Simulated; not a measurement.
Take TaS2 in the CdI2 type structure (space group P-3m1, No. 164; a = 3.2751 Å, c = 5.5881 Å; layered, stacked along the Cartesian z axis) as the base.

All numbers come from plane-wave PAW DFT at the PBEsol-D3(BJ) level (unnamed code 420 eV), spin-orbit coupling left out, earlier PAW set.

One change was made to it. Results:

The c/a ratio rises by 0.054 (1.706 → 1.760); the density rises by 1.72 g/cm³ to 9.56 g/cm³; the shortest interatomic distance grows by 0.123 Å (2.445 Å → 2.568 Å).

Q: Name the change that was made.
A. S → Se
B. S → P
C. S → Si

A: A, S → Se. For comparison, the c/a ratio in the other runs: S → P gives 1.734; S → Si gives 2.112.

Stability against distortions was not tested. As relaxed here, TaP2 and TaSi2 are hypothetical phases, not in the database extracts checked. For TaSe2 in this form, whether it has been made was not checked. The final runs are not spin-polarised. An odd electron count without spin: TaSe2, TaS2, TaP2 and TaSi2. TaSi2 changed shape markedly on relaxing and may have left the parent's structure type. In TaP2 the gap between the layers closed: P–P contacts across it (2.48 Å) are shorter than Ta–P (2.52 Å), so it is no longer a layered crystal, though its c/a ratio stays close to the parent's. The D3 term's C6 switches between coordination references near this geometry, which can add small steps to energies.
